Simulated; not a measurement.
The parent structure is CaO in the rock salt structure (space group Fm-3m, No. 225; a = 4.767 Å). Axes: x, y, z lie along the cube axes.

The values are results of PBEsol, PAW, 420 eV (spin-orbit coupling left out), not measurements.

Before the change:

| Property | Result |
|---|---|
| Valley order | X along ⟨100⟩ 3.54 eV; Γ 4.78 eV |
| Valence-band top at Γ | 0.00, 0.00, 0.00 eV |
| Shortest interatomic distance | 2.384 Å |

One thing is altered: tensor shear ε_xy = +0.29 % (engineering shear γ = 0.0058), atoms relaxed at fixed cell.

### Question
What happens to the valley order?

### Answer
The valley order (the lowest conduction-band minima on the path, energy above the VBM, named in the base's zone) changes from X along ⟨100⟩ 3.54 eV; Γ 4.78 eV to X along [001] 3.53 eV; X along [100] 3.53 eV; Γ 4.77 eV.

### Question
Predict the new stress.

### Answer
The stress (xx, yy, zz, yz, xz, xy; compression positive) comes out as (0.00, 0.00, -0.01, 0.00, 0.00, -0.45) GPa.

### Question
Estimate the effect on the valence-band top at Γ.

### Answer
The valence-band top at Γ (three highest levels, from the VBM) becomes 0.00, -0.01, -0.02 eV (base: 0.00, 0.00, 0.00 eV).

### Question
Predict the new shortest interatomic distance.

### Answer
The shortest interatomic distance stays 2.384 Å.

The levels and masses belong to the bands next to the band gap. The cells carry an imposed strain or load. No phonon test of stability was made.
